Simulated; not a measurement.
A 97-atom cell of F interstitial in monoclinic ZrO2, charge 0, off equilibrium (a step of a relaxation). Method: PBE, PAW (plane waves to 420 eV). 2×2×2 shifted k-points, spin-polarised from a moment of 1 μB. The relaxation began from the geometry relaxed at the charge before, with small random moves. Other starts of this defect can end lower.

```
97
Lattice="10.379 0.000 -0.006 0.000 10.484 0.000 -1.801 0.000 10.606" Properties=species:S:1:pos:R:3 pbc="T T T"
Zr     1.153     0.302     1.103
Zr     0.775     2.350     3.835
Zr     3.452     2.867     1.522
Zr     3.030     5.022     4.181
O     -0.514     1.000     4.713
O     -0.258     1.313     2.242
O      1.467     3.903     5.196
O      1.897     4.002     2.519
O      2.318     1.319     2.770
O      2.894     1.317     0.143
O      4.275     3.573     3.423
O      4.748     4.333     0.800
Zr     0.323     0.261     6.500
Zr    -0.135     2.424     9.159
Zr     2.587     2.853     6.865
Zr     2.175     5.040     9.479
O     -1.195     0.639     9.595
O     -0.888     1.768     7.221
O      0.661     3.972    10.469
O      1.020     3.982     7.832
O      1.489     1.287     8.093
O      1.926     1.330     5.461
O      3.399     3.557     8.736
O      3.823     4.325     6.085
Zr     1.207     5.511     1.127
Zr     0.790     7.667     3.779
Zr     3.479     8.114     1.532
Zr     3.028    10.267     4.191
O     -0.415     6.151     4.478
O      0.052     7.029     1.852
O      1.450     9.159     5.189
O      1.909     9.272     2.516
O      2.364     6.544     2.783
O      2.818     6.604     0.129
O      4.264     8.791     3.440
O      4.738     9.569     0.790
Zr     0.352     5.465     6.417
Zr    -0.083     7.654     9.069
Zr     2.596     8.107     6.838
Zr     2.129    10.287     9.508
O     -1.298     6.128     9.794
O     -0.857     6.954     7.141
O      0.586     9.128    10.490
O      1.016     9.206     7.848
O      1.491     6.534     8.081
O      1.924     6.598     5.432
O      3.384     8.805     8.731
O      3.830     9.569     6.074
Zr     6.442     0.249     1.107
Zr     5.968     2.408     3.745
Zr     8.762     2.804     1.521
Zr     8.249     5.016     4.158
O      4.732     0.937     4.505
O      5.184     1.710     1.855
O      6.667     3.915     5.132
O      7.173     3.942     2.500
O      7.516     1.283     2.794
O      8.065     1.307     0.118
O      9.519     3.520     3.389
O      9.770     4.519     0.889
Zr     5.538     0.250     6.405
Zr     5.124     2.415     9.088
Zr     7.778     2.868     6.831
Zr     7.353     5.044     9.500
O      3.888     0.928     9.809
O      4.316     1.709     7.171
O      5.742     3.915    10.456
O      6.193     3.963     7.780
O      6.681     1.279     8.078
O      7.097     1.372     5.428
O      8.547     3.548     8.759
O      9.017     4.327     6.060
Zr     6.457     5.460     1.106
Zr     5.984     7.649     3.747
Zr     8.666     8.110     1.517
Zr     8.245    10.273     4.190
O      4.750     6.171     4.498
O      5.216     6.955     1.854
O      6.660     9.161     5.145
O      7.101     9.211     2.497
O      7.572     6.516     2.772
O      8.014     6.618     0.112
O      9.456     8.802     3.451
O      9.892     9.551     0.751
Zr     5.532     5.471     6.398
Zr     5.088     7.658     9.053
Zr     7.792     8.069     6.814
Zr     7.359    10.224     9.437
O      3.879     6.183     9.813
O      4.303     6.950     7.145
O      5.745     9.154    10.454
O      6.208     9.213     7.795
O      6.656     6.514     8.064
O      7.120     6.588     5.403
O      8.504     8.645     8.751
O      8.995     9.582     6.138
F      0.639     2.455     0.465
```

Task: Which atoms (counted from 1) feel the largest forces, and how much energy is released by the end of this relaxation?

Result: 
| atom | Fx | Fy | Fz | size (eV/Å) |
|---|---|---|---|---|
| Zr62 | -0.31 | -0.28 | -0.43 | 0.60 |
| Zr51 | 0.13 | 0.38 | 0.42 | 0.58 |
| Zr1 | 0.23 | -0.40 | -0.24 | 0.52 |
| O58 | 0.10 | 0.46 | 0.08 | 0.48 |
Relaxation lowers the energy by 0.34 eV.
